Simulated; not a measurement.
A run: InP with a change (uniaxial strain ε_zz = +0.46 %); PBEsol (PAW, no spin-orbit coupling).

Input:

Input:
```yaml
crystal:
  lattice:
    - [0, 2.9392840337, 2.9528047403]
    - [2.9392840337, 0, 2.9528047403]
    - [2.9392840337, 2.9392840337, 0]
  atoms:
    - { symbol: P, position: [0.25, 0.25, 0.25] }
    - { symbol: In, position: [0, 0, 0] }
basis: { ecutwfc: 420, ecutrho_ratio: 4, xc_grid: 2, fft_grid_basis: typed }
kpoints: { mp_grid: { grid: [10, 10, 10] } }
hamiltonian:
  xc: pbesol
  dispersion: none
  pseudopotentials: { kind: paw }
scf: { occupations: { method: fermi_dirac, width: 0.05 }, convergence: { dr2_threshold: 0.0000000002 } }
relax: { f_tol: 0.005, max_steps: 50 }
output: { forces: true, stress: true }
checkpoint: { write: state.ck, write_every: 1000 }
```

Output (explanatory and most iteration lines left out):

```
Relaxation: its limit of steps is 50 (relax.max_steps)
Pseudopotential: P, paw, valence charge 5
Pseudopotential: In, paw, valence charge 13
Crystal: 2 atoms, lattice volume = 51.021 Å³
Basis set: ecut = 420 eV, 965 PW (Γ), exchange–correlation on 60×60×60 points (8 copies of the dense FFT grid, shifted against one another)
Bands: 13, of which v1, the nominal top of the filled ones, is band 9 counted from 1 (8 counted from 0)
Symmetry: 8 space group operations
Space group: I-4m2 (ITA 119), of the structure as read, at distance tolerance 3.7e-5 Å
k-points: 102 of 1000 (time reversal used)
Functional: x = pbesol(κ = 0.804, μ = 0.12345679012345678), c = pbesol(β = 0.046)
SCF iter   1: F=—  HF=-6265.876594 eV  |F-HF|=—  |Δ(HF+E_count)|=         —  Δρ=5.42e-3  dr2=2.71e-2  ethr=1.77e-3  ⟨swp⟩=6.4  Hψ=8929  notcnv=0
SCF iter   2: F=—  HF=-6265.867057 eV  |F-HF|=—  |Δ(HF+E_count)|=   9.54e-3  Δρ=1.86e-3  dr2=1.65e-3  ethr=1.50e-4  ⟨swp⟩=2.6  Hψ=2876  notcnv=0
SCF 1 converged in 8 iterations: F = -6265.866665 eV  dr2 = 2.33e-12
relax step   1: F+E_penalty+E_count = -6265.86666490 eV  Δ(F+E_penalty+E_count) = +0.000e0 eV  max|allowed force component| = 1.665e-16 eV/Å  Δτ_max = 0.0000 Å  (8 SCF iters, accepted)
SCF converged after 8 iterations
Free energy (F): -6265.866665 eV
Internal energy: -6265.866651 eV  (E = F + TS)
E sigma→0 (E₀):  -6265.866658 eV
Entropy (-TS):   -0.000014 eV (-0.007 meV/atom)
Fermi energy:    7.034408 eV
--- Forces (eV/Å), atoms counted from 1 ---
  atom   1  P     -0.00000000     0.00000000     0.00000000
  atom   2  In     0.00000000     0.00000000    -0.00000000
--- Stress (GPa, compression-positive) ---
       -0.244954      -0.000000      -0.000000
       -0.000000      -0.244954       0.000000
       -0.000000       0.000000      -0.439537
  P = ⅓ Tr σ = -0.3098 GPa (-3.098 kbar)
--- Relaxed structure (1 steps of the walk, 1 accepted, 0 SCFs on fresh bases) ---
  atoms:
    - { symbol: P, position: [0.25, 0.25, 0.25] }
    - { symbol: In, position: [0.0, 0.0, 0.0] }
```

No phonon test of stability was made. The cell was made from InP in the zinc blende structure (space group F-43m, No. 216) by this change: uniaxial strain ε_zz = +0.46 %.
